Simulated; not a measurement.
## Convergence series on Ba2HfS4 (I4/mmm, 7 atoms in the cell)

Space group I4/mmm (No. 139); a = b = 4.9472 Å, c = 15.8530 Å, α = β = γ = 90.00°

| atom | site | symmetry | x | y | z |
|---|---|---|---|---|---|
| Ba | 4e | 4mm | 0.0000 | 0.0000 | 0.3578 |
| Hf | 2a | 4/mmm | 0.0000 | 0.0000 | 0.0000 |
| S | 4c | mmm. | 0.0000 | 0.5000 | 0.0000 |
| S | 4e | 4mm | 0.0000 | 0.0000 | 0.1614 |
(The calculation used a cell of 7 atoms; values per cell refer to that cell.)

Method of the run: LDA (PW92), default PAW files made with PBE (plane waves).

The starting cell comes from a database of computed structures (which also holds hypothetical and non-ambient phases and stackings), without a prior relaxation at this level. Spin-orbit coupling is off. In the base run, with a pressure of about -4 GPa the cell is away from its equilibrium volume at this level. The program's pressure includes its estimate of the finite-basis (Pulay) stress.

Held fixed: basis.ecutwfc = 420 eV; hamiltonian.xc = lda; hamiltonian.pseudopotentials = {kind: paw} (the program's default PAW files); scf.occupations.method = fixed.

ΔF is the free energy per atom less that of the last row (18 18 18).

```tsv
kpoints.mp_grid.grid	ΔF (meV/atom)	pressure (GPa)	largest force (eV/Å)	gap on the mesh (eV)	k-points	iterations
1 1 1	1453.1	5.65	2.088	0.118	1	9
2 2 2	75.2	-3.25	0.169	0.687	4	8
3 3 3	12.3	-3.87	0.090	0.845	6	8
4 4 4	2.9	-3.97	0.092	0.725	13	8
5 5 5	0.70	-4.00	0.093	0.797	18	8
6 6 6	0.17	-4.01	0.092	0.734	30	8
8 8 8	0.01	-4.01	0.092	0.734	59	8
9 9 9	0.00	-4.01	0.092	0.756	75	8
10 10 10	0.00	-4.01	0.092	0.735	102	8
12 12 12	0.00	-4.01	0.092	0.735	163	8
15 15 15	0.00	-4.01	0.092	0.742	288	8
18 18 18	0.00	-4.01	0.092	0.735	480	8
```

Largest force within 0.02 eV/Å of the last row: from kpoints.mp_grid.grid = 3 3 3 on; the one before it is off by 0.077 eV/Å. The value it settles on is 0.092 eV/Å at this level of theory and with the other settings as held.

Pressure within 1 GPa of the last row: from kpoints.mp_grid.grid = 2 2 2 on; the one before it is off by 9.7 GPa. The value it settles on is -4.0 GPa at this level of theory and with the other settings as held.

Gaps are taken between levels on the mesh.

Keys are those of the program.
